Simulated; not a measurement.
Start from CdSe in the zinc blende structure (space group F-43m, No. 216).

Levels (PAW): PBE (420 eV, without spin-orbit coupling); PBEsol (420 eV, no SOC).

Levels that relaxed their own cell: PBE and PBEsol.

Measured: band gap 1.77 eV (0 K or low temperature; as listed in arXiv:1206.3780); lattice parameter a 6.077 Å (room temperature; as listed in arXiv:1206.3780).

Knowing the measured values, estimate what each level computes.


```
level   band gap  lattice parameter a
------  --------  -------------------
PBE      0.49 eV              6.196 Å
PBEsol   0.48 eV              6.082 Å
```

Computed minus measured — band gap: PBE -1.28 eV, PBEsol -1.29 eV; lattice parameter a: PBE +2.0 %, PBEsol +0.1 % (closest: PBEsol). Measured values not marked as corrected hold thermal and zero-point effects that the static-lattice runs lack. A measured gap can be an optical one, lowered by exciton binding. Levels without spin-orbit coupling miss its lowering of the gap, often about a third of the valence-band splitting.

Whether these cells are dynamically stable was not tested.
